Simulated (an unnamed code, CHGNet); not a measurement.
# SiNi2 (P6₃/mmc, No. 194, 6 atoms in the cell; start mp-507; a measured phase of this formula has another space group): properties by level of theory

```csv
level (code),lattice parameter a (Å),c axis length (Å)
CHGNet-r²SCAN,3.888,4.872
PBE-D4 (unnamed code),3.875,4.924
r²SCAN-D4 (unnamed code),3.859,4.907
```

Caveats: the relaxation could not lower the start's symmetry, so the cell can be a saddle point above a distorted one (CHGNet-r²SCAN, PBE-D4, r²SCAN-D4). The unnamed code's density-functional and Hartree–Fock values are scalar-relativistic unless marked +SOC, with PAW data made under PBE.

The crystal itself was run without spin with PBE-D4, r²SCAN-D4; a magnetic state was not tried in these runs.

A start named mp-… is a Materials Project structure, which need not be a measured phase.

The unnamed code is a first-principles code.
